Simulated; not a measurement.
End structure of the (0001) surface of WC-type MoN in its 1x1 cell (cut with top plane Mo, bottom plane N), outermost plane spacing 1.43 Å in the ideal cut:

```xyz
6
Lattice="2.8716 0.0000 0.0000 -1.4358 2.4869 0.0000 0.0000 0.0000 23.5000" Properties=species:S:1:pos:R:3 pbc="T T T"
N      0.0000     1.6579     8.4242
Mo     0.0000     0.0000     9.5383
N      0.0000     1.6579    11.0635
Mo     0.0000     0.0000    12.4285
N      0.0000     1.6579    13.8447
Mo     0.0000     0.0000    15.2007
```

Slab: 6 atoms, Mo3N3, 7.1 Å thick at the start (thin: gaps and levels are the slab's own); k 15x15x1, smearing 0.1 eV, dipole-corrected; all atoms relaxed; symmetry of the start imposed; no spin, no spin-orbit, no U.

Predict the surface energy (mean of two unlike faces) from the program with PBE.

2.17 J/m^2

What work function of the top face does PBE give?

4.88 eV
